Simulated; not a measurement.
```yaml
crystal:
  lattice:
    - [0.00000, 2.97968, 2.97968]
    - [2.97968, 0.00000, 2.97968]
    - [2.97968, 2.97968, 0.00000]
  atoms:
    - { symbol: In, position: [0.00000, 0.00000, 0.00000] }
    - { symbol: P, position: [0.25000, 0.25000, 0.25000] }
```

Levels: band masses from the program with PBE with spin-orbit coupling, rigid bands; dielectric response from the program with LDA, in a smaller cell (2.913 Å in place of 2.980 Å in the lattice vectors).

Problem. Estimate the Fröhlich constants and the polar-limited mobilities at 300 K.

Solution. electrons: mass 0.047 mₑ, α = 0.063, about 17500 cm²/(V·s) by the iterated Boltzmann equation for weak coupling; holes: mass 0.60 mₑ, α = 0.23, about 380 cm²/(V·s) by the iterated Boltzmann equation for weak coupling (ε∞ 11.6, static ε 14.3, LO 42 meV).

Model: isotropic Fröhlich coupling of one parabolic band to one effective longitudinal optical (LO) phonon, from the dielectric constants and phonon modes at the zone centre, chosen so that α equals the sum over the polar modes. Acoustic, nonpolar, intervalley and impurity scattering are left out, and they lower the mobility further; with several valleys or bands the averaged mass is a rough stand-in. Semilocal functionals tend to overestimate ε∞, which makes α low and the mobility high. PBE's gap here, 0.42 eV, is also far too small, which makes the electron mass too light and raises the electron mobility further.
